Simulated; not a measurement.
BAs, response to strain

Take BAs in the zinc blende structure (space group F-43m, No. 216; a = 4.8093 Å) as the base. Axes: x, y, z lie along the cube axes.

Strains are applied to the cell and any free atomic positions relax; under biaxial strain the out-of-plane vector relaxes too.

Level of theory: PBE (PAW; 420 eV plane waves; spin-orbit coupling left out).

Notes on the quantities. energy relative to the base: free energy F.

```json
[
 {"biaxial strain, plane normal [001], relaxed out of plane (%)": "0", "energy relative to the base (meV/atom)": "0.0"},
 {"biaxial strain, plane normal [001], relaxed out of plane (%)": "0.5", "energy relative to the base (meV/atom)": "0.6"},
 {"biaxial strain, plane normal [001], relaxed out of plane (%)": "1", "energy relative to the base (meV/atom)": "2.6"},
 {"biaxial strain, plane normal [001], relaxed out of plane (%)": "1.5", "energy relative to the base (meV/atom)": "?"},
 {"biaxial strain, plane normal [001], relaxed out of plane (%)": "2", "energy relative to the base (meV/atom)": "10.0"},
 {"biaxial strain, plane normal [001], relaxed out of plane (%)": "2.5", "energy relative to the base (meV/atom)": "15.4"},
 {"biaxial strain, plane normal [001], relaxed out of plane (%)": "3", "energy relative to the base (meV/atom)": "21.9"}
]
```

Question: Fit ΔE = Aε² + Bε³ (ε in %) to the rows shown and predict the withheld row.

Answer: Least squares on the printed values gives A = 2.63 and B = -0.067 meV/atom (largest residual 0.1 meV/atom); this predicts 5.7 meV/atom, and the run gives 5.7 meV/atom, in agreement.

Stability against distortions was not tested.
